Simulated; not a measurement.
Consider Sr in the fcc (Cu type) structure (space group Fm-3m, No. 225; a = 6.0294 Å). Axes: x, y, z lie along the cube axes.

Computed with an electronic-structure code, PBE, PAW, cutoff 420 eV, no SOC.

Free-standing slabs (1 atom(s) a layer) normal to [111] with 15 Å of vacuum; in-plane cell held at bulk.

One change was made to it. Results:

```csv
quantity,base,after
shortest interatomic distance,4.263 Å,4.113 Å
excess energy per area of both faces (slab less bulk energy over the cell's area: twice a surface energy),–,0.67 J/m²
band gap,zero,zero
```

### Question
Name the change that was made.
A. 2 layers
B. 7 layers
C. 5 layers
D. 4 layers
E. 3 layers

### Answer
A, 2 layers. For comparison, the shortest interatomic distance in the other runs: 4 layers gives 4.189 Å; 3 layers gives 4.186 Å; 7 layers gives 4.197 Å; 5 layers gives 4.191 Å.

The excess energy carries the mismatch between the slab's and the bulk's meshes. Whether these cells are dynamically stable was not tested.
